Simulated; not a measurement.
Step 8 of the relaxation of Zn on the B site + 1 H in zinc-blende BN, charge 0: positions (Å) and forces (eV/Å). The numbers are results of PBE, PAW (plane waves to 420 eV), not measurements. 2×2×2 shifted k-points, no spin polarisation. The relaxation began from host sites, with small random moves. Other starts of this defect can end lower.

```
65
Lattice="7.2497 0.0000 0.0000 0.0000 0.0000 -7.2497 0.0000 7.2497 0.0000" Properties=species:S:1:pos:R:3:forces:R:3 pbc="T T T"
Zn     0.0265    -0.1256    -0.0669   -1.3329   -0.7615    0.0088
B     -0.0474     1.8344    -1.8375   -0.0989   -0.1333    0.0734
B      1.8313     1.8573     0.0162    0.3071    0.1837   -0.1483
B      1.8319    -0.0525    -1.8454   -0.0616    0.0918    0.0217
N      0.8866     2.7163    -0.9036    0.0711    0.0084    0.0322
N      0.8863     0.8916    -2.7098    0.0098   -0.0219   -0.0014
N      2.6933     0.8934    -0.8942   -0.0659   -0.0065    0.0101
N      2.7013     2.7035    -2.7123   -0.0051    0.0077   -0.0234
B     -0.0149     3.6298     0.0030   -0.0737    0.0031    0.0460
B      0.0138     5.3828    -1.8468    0.0073    0.0398    0.0249
B      1.8338     5.3801    -0.0328   -0.0407    0.0554    0.0005
B      1.8023     3.6080    -1.8166    0.0137    0.0101    0.0272
N      1.0650     6.1462    -1.0792    0.2520    0.1906    0.0033
N      0.8926     4.4900    -2.7439   -0.0490    0.0438   -0.0206
N      2.7348     4.4872    -0.9047   -0.0086   -0.0274   -0.0183
N      2.7328     6.3302    -2.7472   -0.0256   -0.0135   -0.0509
B     -0.0215    -0.0112    -3.6069   -0.0126    0.0127   -0.0104
B      0.0006     1.8793    -5.3056   -0.4600    0.2864    0.1549
B      1.7974     1.8033    -3.6025   -0.0204    0.0107    0.0355
B      1.7954    -0.0111    -5.4030    0.1073   -0.3201    0.1136
N      0.8966     2.7480    -4.4788    0.0203   -0.0724   -0.0502
N      0.9615     1.0828    -6.2134    0.0428    0.6206   -0.3563
N      2.6994     0.8978    -4.5201   -0.1480    0.0185   -0.1522
N      2.7187     2.7311    -6.3354   -0.0122   -0.0447    0.0350
B     -0.0236     3.6222    -3.6085   -0.0042    0.0087    0.0177
B     -0.0563     5.3972    -5.4048    0.0029   -0.0336    0.0051
B      1.7983     5.4209    -3.6293    0.0492    0.0037    0.0465
B      1.7997     3.6303    -5.4282   -0.0169    0.0111    0.0123
N      0.8776     6.3319    -4.5241   -0.0347    0.1102   -0.0913
N      0.8887     4.5184    -6.3401   -0.0237    0.0182    0.0146
N      2.7011     4.5227    -4.5269   -0.0178    0.0094   -0.0113
N      2.6879     6.3384    -6.3424   -0.1069    0.0493   -0.0096
B      3.5994    -0.0092     0.0074    0.0951   -0.0126   -0.0288
B      3.5956     1.8021    -1.8110    0.0405    0.0415    0.0469
B      5.3537     1.8290    -0.0319    0.4054   -0.0280    0.1647
B      5.3892     0.0044    -1.8243    0.0756    0.2258    0.0340
N      4.4841     2.7329    -0.9018   -0.0526   -0.0021   -0.0678
N      4.4856     0.8965    -2.7317   -0.0290   -0.0286   -0.0747
N      6.1882     1.0432    -1.0221    0.1607   -0.2747   -0.0265
N      6.3203     2.7323    -2.7318   -0.0148    0.0316   -0.0252
B      3.6071     3.6141     0.0064    0.0424   -0.0084   -0.0541
B      3.6181     5.4220    -1.8115    0.0119   -0.0090    0.0025
B      5.3896     5.4002     0.0420   -0.0285   -0.0233   -0.1179
B      5.4154     3.6239    -1.8084   -0.0048   -0.0388    0.0317
N      4.5078     6.3330    -0.8951   -0.0190    0.0073    0.0549
N      4.5141     4.5207    -2.7130   -0.0114    0.0091   -0.0057
N      6.3275     4.5182    -0.8987   -0.0299    0.0244    0.0247
N      6.3270     6.3338    -2.7087   -0.0111   -0.0398   -0.0632
B      3.6049    -0.0124    -3.6276    0.0149   -0.0520    0.0226
B      3.6071     1.8026    -5.4304    0.0345    0.0204   -0.0409
B      5.4085     1.8050    -3.6150   -0.0478    0.0437    0.0349
B      5.3967    -0.0400    -5.4120   -0.0579    0.1363    0.0121
N      4.5057     2.7044    -4.5222   -0.0205   -0.0103    0.0122
N      4.5067     0.8979    -6.3407   -0.0588   -0.0844    0.0471
N      6.3269     0.9050    -4.5108    0.0767   -0.1046   -0.0370
N      6.3276     2.7205    -6.3310   -0.2491    0.0932    0.1413
B      3.6058     3.6145    -3.6173    0.0046   -0.0072    0.0103
B      3.5978     5.4282    -5.4269    0.0273   -0.0321    0.0021
B      5.4130     5.4270    -3.6114    0.0383   -0.0078    0.0154
B      5.3985     3.6163    -5.4129    0.1273   -0.0448   -0.1437
N      4.4907     6.3374    -4.5063   -0.0462   -0.0066    0.0227
N      4.4842     4.4946    -6.3327   -0.0477    0.0908    0.0357
N      6.3189     4.4952    -4.4978   -0.0260    0.0438    0.0462
N      6.1806     6.1903    -6.1925    0.3253    0.2971   -0.1457
H     -0.0336     1.3645     0.4821    1.0103   -0.6089    0.3298
```

The cell's energy here lies 0.34 eV above the relaxed end, reached after 14 steps.
